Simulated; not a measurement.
This concerns the energy of one form of Fe over another. The value is E(A) − E(B), in meV per atom.

A: Fe (diamond, Fd-3m), 2 atoms in the cell; this is a structure built by hand that this text hasn't matched to a measured one; spin state with PBE: no moments, k-point mesh 20×20×20 on the run's own vectors.
```
CELL_PARAMETERS angstrom
      0.00000     2.43770     2.43770
      2.43770     0.00000     2.43770
      2.43770     2.43770     0.00000
ATOMIC_POSITIONS crystal
  Fe 0.50000 0.50000 0.50000
  Fe 0.75000 0.75000 0.75000
```

B: Fe (bcc, Im-3m), 1 atom in the cell; spin state with PBE: net moment 2.2 μB a cell, k-point mesh 30×30×30 on the run's own vectors.
```xyz
1
Lattice="-1.4159 1.4159 1.4159 1.4159 -1.4159 1.4159 1.4159 1.4159 -1.4159" Properties=species:S:1:pos:R:3 pbc="T T T"
Fe     0.0000     0.0000     0.0000
```

All numbers come from an electronic-structure code, plane waves with PAW, the program's default PAW set, cutoff 420 eV. The structures are at rest with PBE. Neutral cells; Fermi-Dirac smearing of at most 0.10 eV in the solids, energies taken to zero width. A dispersion term (D3(BJ), or D4 for r2SCAN) was computed beside these levels and is taken off wherever the name lacks it. Nuclei at rest; no vibrational terms. No search over spin orders was made beyond those shown. No phonons were computed, so the higher form may be unstable once its symmetry is let go.

Question: Predict the value from PBE.

Answer: 1274 meV/atom for A less B, so Fe (bcc, Im-3m) (B) lies lower.
